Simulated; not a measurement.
The reference is PbSe in the rock salt structure (space group Fm-3m, No. 225; a = 6.2178 Å).

The change: cell and atoms relaxed at a pressure of 0.9 GPa.

Levels (PAW): PBE (420 eV, scalar-relativistic without spin-orbit coupling); PBE+SOC (420 eV, with spin-orbit coupling).

The geometry is relaxed with PBE.

PBE lowest conduction level above the VBM at special points: L 0.38 eV; W 1.93 eV; K 3.40 eV; U 3.40 eV
PBE width of the top valence band: 3.04 eV
PBE gap character: direct at L

**Question.** Predict the lowest conduction level above the VBM at special points, width of the top valence band and gap character from PBE+SOC.

**Answer.** The lowest conduction level above the VBM at special points changes from L 0.38 eV; W 1.93 eV; K 3.40 eV; U 3.40 eV to L 0.11 eV; W 1.81 eV; K 3.07 eV; U 3.07 eV; the width of the top valence band shrinks by 0.28 eV, from 3.04 eV to 2.76 eV; the gap character stays direct at L.

Single points use the geometry relaxed with PBE. Differences between runs with and without spin-orbit coupling are approximate. With Pb present, leaving out spin-orbit coupling can change the band edges. PBE with spin-orbit coupling can swap the valence and conduction edges of lead chalcogenides at L, so the 0.11 eV is probably an inverted gap rather than a merely narrowed one; the character of the edge states was not checked. Load acts through the strain it causes; cell and atoms are relaxed under it. No phonon test of stability was made. A zero or small gap of PbSe under pressure 0.9 GPa can be the functional's error rather than a property of the material.
